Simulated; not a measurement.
**Element substitutions in AlP**

Consider AlP in the zinc blende structure (space group F-43m, No. 216; a = 5.479 Å).

Each row replaces one element on all its sites; cell and atoms are relaxed.

Levels (PAW): r2SCAN (500 eV, no spin-orbit coupling); HSE06 (420 eV, no SOC).

Band gaps by level, all at the geometries relaxed with r2SCAN:

```csv
case,r2SCAN,HSE06
base,1.93 eV,2.28 eV
P → As,1.82 eV,(withheld)
Al → Ga,1.85 eV,(withheld)
```

Question: Complete the table.

Answer: 
- P → As, HSE06: 2.09 eV
- Al → Ga, HSE06: 2.26 eV

Single points use the geometry relaxed with r2SCAN. HSE06 was sampled on its mesh, a few special points and the semilocal edge points, so its gap is an upper bound. No phonon test of stability was made.
